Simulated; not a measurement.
# Se: pressure 15 GPa

The reference is Se (space group P3_121, No. 152; a = 4.529 Å, c = 5.042 Å; made of chains).

Modification: cell and atoms relaxed at a pressure of 15 GPa.

Level of theory: PBE (PAW, spin-orbit coupling left out), earlier PAW set. k-mesh 9×9×7 (Γ-centred); smearing 0.05 eV (Fermi–Dirac).

```tsv
quantity	base	changed	shift
volume per atom	29.86 Å³	19.70 Å³	-10.16 Å³
lattice parameter a	4.529 Å	3.640 Å	-0.889 Å
c/a ratio	1.113	1.415	+0.3015
enthalpy H = E + PV relative to the base's energy	–	+2.09 eV/atom	–
band gap	1.04 eV	zero	–
```

From pressure 15 GPa on, the axis ratios lie over 15 % from the base's, so the cell there is far from its starting form. Load acts through the strain it causes; cell and atoms are relaxed under it. Stability against distortions was not tested. Competing high-pressure phases were not computed. No dispersion term is included, though the crystal is made of layers, chains or molecules, so its spacings can come out too wide. A zero or small gap of Se under pressure 15 GPa can be the functional's error rather than a property of the material.
